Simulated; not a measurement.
Defect: interstitial S in rock-salt TiN, neutral cell. The step: one N atom of the host carries most of the motion; the atom moves 1.78 Å along (0.00, -0.42, 0.00) of the unit cell; at the start the S atom holds a host N site and a host atom stands off its site; at the end the S atom holds a host N site and a host atom stands off its site; the moving atom starts with neighbours S at 1.69; 3 Ti at 1.96, Ti at 2.03 Å and ends with S at 1.69; 3 Ti at 1.96, Ti at 2.03 Å. DFT values are from the program (plane-wave PAW, 420 eV unless said) in a cell of 64 host sites, spin-restricted, static, with no finite-size correction. Sites that were not tried may lie lower. The 2×2×2 mesh is not converged for this metal: the denser mesh shifts the barrier by more than the change of functional does, and it leaves forces of about 0.3 eV/Å on some atoms at the saddle, so no row is a converged barrier. For the PBE band: the saddle point's order was not checked, and it lies on a symmetry element of the cell, where a band can be held.

```csv
Level,Forward barrier (eV),Cost of the band or of the saddle's single point
"PBE, a 2×2×2 k-point mesh shifted by half a step, band relaxed",0.81,about 5 core-hours (a rough figure)
"PBE, a 4×4×4 k-point mesh shifted by half a step, same geometries",0.96,very roughly 24 core-minutes
"r2SCAN at 500 eV, a 2×2×2 k-point mesh shifted by half a step, same geometries",0.84,very roughly 6 core-minutes
```

The program is a code for electronic structure.
